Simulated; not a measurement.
Time series of an NVE run of Pt (fcc), cell Pt32, started from the crystal, held near 2 GPa [in the run: it stayed crystalline; density 20.65 g/cm³, volume +4 % from the start crystal's]. Computed with PBE (plane waves, PAW). Free energies are counted from the first row's. On the run's last frame a denser k-mesh moved the forces by 0.030 eV/Å rms, the static pressure by 0.35 GPa and the free energy by -3 meV/atom, which is about how far such values are converged.

| t (fs) | F − F0 (eV) | E_kin (eV) | P (GPa) |
|---|---|---|---|
| 0.0 | 0.000 | 1.343 | 1.33 |
| 120.0 | 0.227 | 1.115 | 1.78 |
| 240.0 | 0.190 | 1.153 | 1.68 |
| 360.0 | 0.329 | 1.014 | 1.89 |
| 480.0 | -0.035 | 1.378 | 1.33 |
| 600.0 | 0.591 | 0.752 | 2.32 |
| 720.0 | 0.188 | 1.155 | 1.66 |
| 840.0 | 0.068 | 1.275 | 1.45 |
| 960.0 | 0.294 | 1.049 | 1.82 |
| 1080.0 | 0.323 | 1.020 | 1.84 |
| 1200.0 | 0.056 | 1.287 | 1.40 |
| 1320.0 | 0.430 | 0.913 | 1.97 |
| 1440.0 | 0.233 | 1.110 | 1.77 |
| 1560.0 | 0.203 | 1.140 | 1.68 |
| 1680.0 | 0.063 | 1.280 | 1.48 |
| 1800.0 | 0.249 | 1.094 | 1.79 |
| 1920.0 | 0.261 | 1.082 | 1.78 |
| 2040.0 | 0.225 | 1.117 | 1.67 |
| 2160.0 | 0.150 | 1.193 | 1.63 |
| 2280.0 | 0.309 | 1.033 | 1.83 |
| 2400.0 | -0.039 | 1.382 | 1.32 |
| 2520.0 | 0.173 | 1.170 | 1.66 |
| 2640.0 | -0.024 | 1.366 | 1.31 |
| 2760.0 | 0.276 | 1.066 | 1.81 |
| 2880.0 | 0.148 | 1.195 | 1.59 |
| 3000.0 | 0.367 | 0.977 | 1.92 |
| 3120.0 | 0.251 | 1.092 | 1.72 |
| 3240.0 | 0.424 | 0.919 | 2.06 |
| 3360.0 | 0.293 | 1.050 | 1.81 |
| 3480.0 | 0.179 | 1.164 | 1.66 |
| 3600.0 | 0.324 | 1.019 | 1.90 |
| 3720.0 | 0.283 | 1.060 | 1.83 |
| 3840.0 | 0.102 | 1.241 | 1.50 |
| 3960.0 | 0.211 | 1.132 | 1.68 |
| 4080.0 | 0.313 | 1.030 | 1.86 |
| 4200.0 | 0.327 | 1.017 | 1.91 |
| 4320.0 | 0.180 | 1.163 | 1.56 |
| 4440.0 | 0.220 | 1.122 | 1.76 |
| 4560.0 | 0.156 | 1.186 | 1.65 |
| 4680.0 | 0.165 | 1.178 | 1.58 |
| 4800.0 | -0.049 | 1.391 | 1.28 |
| 4920.0 | 0.349 | 0.995 | 1.99 |
| 5040.0 | 0.313 | 1.030 | 1.79 |
| 5160.0 | -0.001 | 1.343 | 1.40 |
| 5280.0 | 0.180 | 1.163 | 1.73 |
| 5400.0 | 0.281 | 1.061 | 1.83 |

Question: Estimate the mean temperature and pressure of the run and judge its energy conservation.

Answer: With 3N − 3 = 93 degrees of freedom, T = 2⟨E_kin⟩/((3N − 3)k_B) = 281 K over all steps; mean pressure 1.71 GPa; F + E_kin drifts by 0.00 meV/atom per ps, negligible against the kinetic energy.
